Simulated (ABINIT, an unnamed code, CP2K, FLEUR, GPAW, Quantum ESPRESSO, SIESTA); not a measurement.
## SrP₂Os₂ (I4/mmm, 5 atoms in the cell) computed with different codes at matched settings

Self-consistent single point.

```
Sr(POs)2
1.0
   -2.02943     2.02943     5.69928
    2.02943    -2.02943     5.69928
    2.02943     2.02943    -5.69928
Sr P Os
1 2 2
Direct
  0.00000   0.00000   0.00000
  0.34985   0.34985   0.00000
  0.65015   0.65015   0.00000
  0.75000   0.25000   0.50000
  0.25000   0.75000   0.50000
```

All programs got the same cell, k-point mesh and kind of occupations (in the unnamed code's words: kpoints.mp_grid.grid = 7 7 7; scf.occupations.method = fermi_dirac; scf.occupations.width = 0.1 eV); potentials, basis and cutoffs are each program's usual ones.

```csv
code,model,pressure (GPa),largest force (eV/Å),k-points,cutoff
FLEUR,"PBEsol, all-electron FLAPW (FLEUR), scalar-relativistic valence",–,0.272,40,Kmax 4.1 1/bohr
unnamed code,"PBEsol, PAW files made with PBE",-2.34,0.224,40,420 eV
SIESTA,"GGA PBEsol, numerical atomic orbitals DZP, PseudoDojo PBEsol standard norm-conserving potentials (rewritten from UPF to PSML)",1.19,0.712,172,grid 300 Ry
GPAW,"PBEsol, GPAW PAW datasets PBEsol (made by gpaw-setup)",-2.38,0.224,40,550 eV
CP2K,"PBEsol, GPW, DZVP-MOLOPT-SR-GTH basis, GTH-PBE potentials (GTH_POTENTIALS)",-1.64,0.292,172,grid 500 Ry
Quantum ESPRESSO,"PBEsol, PseudoDojo standard norm-conserving (PBESOL) pseudopotentials",-2.39,0.217,40,75 Ry
ABINIT,"PBEsol, norm-conserving pseudopotentials (PseudoDojo nc-sr-04 PBEsol standard)",-2.39,0.217,40,37 Ha
```

A dash marks a value that a program does not give, or that is left out as unsure.

The spread over the programs that give each value: pressure within 3.58 GPa; largest force within 0.495 eV/Å.

The starting cell comes from a database of computed structures (which also holds hypothetical and non-ambient phases and stackings), without a prior relaxation at this level. On the unnamed code's run: Spin-orbit coupling is off. Spin polarisation is off.

Why do the programs differ, and what cannot be compared?

Differences of this kind can come from the potentials, where these differ, and from what each basis and cutoff leave unconverged. The valence holds different numbers of electrons (FLEUR 48, the unnamed code 52, SIESTA 52, GPAW 48, CP2K 52, Quantum ESPRESSO 52, ABINIT 52). The zero of total energies and Fermi levels follows the potentials and each program's conventions, so they are not compared here. SIESTA and CP2K use small atom-centred bases, whose incompleteness enters pressures, forces and empty levels differently from a plane-wave cutoff. FLEUR treats all electrons, but the usual bases taken here (sphere radii, linearisation, local orbitals, empty states) were not tested for convergence, so the values are no reference for the others. The unnamed code's pressure is given at a fixed set of plane waves, as the other plane-wave codes print theirs; with its correction for the finite basis it is -2.30 GPa. The programs reduce the same mesh by symmetry to different extents, which changes the work and not the result. In the pressure, SIESTA (by 3.58) lies more than 1 GPa from the median of the plane-wave programs. In the force vectors, SIESTA (by 0.492) lies more than 0.08 eV/Å from the median of the plane-wave programs.

Keys are those of the unnamed code.
